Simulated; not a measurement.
# A computed series for SrO: thickness series

Base system: SrO in the rock salt structure (space group Fm-3m, No. 225; a = 5.195 Å). Axes: x, y, z lie along the cube axes.

Free-standing slabs (2 atom(s) a layer) normal to the z axis with 15 Å of vacuum; in-plane cell held at bulk.

Computed with PBE (plane waves to 420 eV, PAW, without spin-orbit coupling).

Notes on the quantities. layer's space group: with vacuum; excess energy per area of both faces: slab less bulk energy over the cell's area: twice a surface energy.

| case | thickness between the outermost nuclei | layer's space group | excess energy per area of both faces | shortest interatomic distance |
|---|---|---|---|---|
| base | – | – | – | 2.598 Å |
| 1 layer | – | P4/mmm (No. 123) | – | 2.598 Å |
| 2 layers | 2.53 Å | P4/nmm (No. 129) | 0.95 J/m² | 2.435 Å |
| 3 layers | 5.12 Å | P4/mmm (No. 123) | 1.03 J/m² | 2.515 Å |
| 4 layers | 7.72 Å | P4/nmm (No. 129) | 1.01 J/m² | 2.496 Å |
| 5 layers | 10.32 Å | P4/mmm (No. 123) | 1.02 J/m² | 2.501 Å |
| 6 layers | 12.91 Å | P4/nmm (No. 129) | 1.01 J/m² | 2.500 Å |
| 7 layers | 15.51 Å | P4/mmm (No. 123) | 1.01 J/m² | 2.500 Å |

Slab and bulk use different k-meshes, which limits the precision of the excess energy. No phonon test of stability was made.

The program is a quantum-chemistry and plane-wave code.
